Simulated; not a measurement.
# A constructed model of the (111) surface of fcc Rh, a pseudomorphic layer of Sn in the host's stacking (bottom of the slab: a bare face, its two planes held)

All values below come from PBE (plane waves to 420 eV, PAW).

Set-up: 7 atoms, 13.5 Å thick at the start with caps and adatoms (thin: gaps and levels are the slab's own); mesh 16x16x1; 0.1 eV smearing; dipole correction on; 2 atoms held, the rest relaxed; symmetry of the start imposed; no spin, no spin-orbit, no U. In PBE it lies 0.01 eV a 1x1 cell over the lowest computed structure of the same composition (a pseudomorphic layer of Sn in the other hollow).

The work function of the top face comes out as 3.66 eV. The energy released by relaxation comes out as 0.020 eV and the cost is around 2.2 core-minutes (rough).
